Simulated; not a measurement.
**metastable tetragonal ZrO2: the defect Mg on the Zr site + O vacancy**

The numbers are results of PBE, PAW (plane waves to 420 eV), not measurements. A 2×2×2 supercell of 96 sites was used; the energies come from a 2×2×2 shifted sampling of its zone. Sites at the start: the Zr site; O 2.08 Å away. Energies of charged states are corrected for periodic images (point charge plus alignment at distant sites). Dielectric constants: PBE linear response of the host. These values are not converged in cell size to better than tenths of an eV.  Spin–orbit coupling is left out. Each state is the lowest found from its start.

Formation energies E_f are given with the Fermi level at the valence-band maximum. Chemical conditions: O-rich (Δμ(O) = 0.00 eV, Δμ(Zr) = -10.15 eV, Δμ(Mg) = -5.37 eV, bounded by rock-salt MgO; only phases computed here count, gases as isolated molecules at 0 K); Zr-rich (Δμ(O) = -5.08 eV, Δμ(Zr) = 0.00 eV, Δμ(Mg) = -0.29 eV, bounded by rock-salt MgO; only phases computed here count, gases as isolated molecules at 0 K). Reference phases: Mg: hcp Mg, O: O2 molecule in a box, Zr: hcp Zr.

| charge | moment (μB) | largest move off a lattice site (Å) | image correction with alignment (eV) | E_f, O-rich (eV) | E_f, Zr-rich (eV) |
|---|---|---|---|---|---|
| +2† | not spin-polarised | 1.13 | -0.64 | – | – |
| +1 | 1.0 | 0.47 | -0.30 | 1.19 | 1.19 |
| 0 | not spin-polarised | 0.36 | 0.00 | 1.39 | 1.39 |

† Not settled in this cell, so no level is given: charge +2: a large or scattered potential alignment.

Transition levels above the valence-band maximum: ε(+1/0) = 0.20 eV. With a charge missing or unsettled, these needn't be thermodynamic levels.

Flagged in the runs: a doubtful potential alignment, a host whose relaxation on this sampling wasn't shown to rest, a strain field that reaches the edge of the cell.

All states together cost around 8 core-hours (rough).
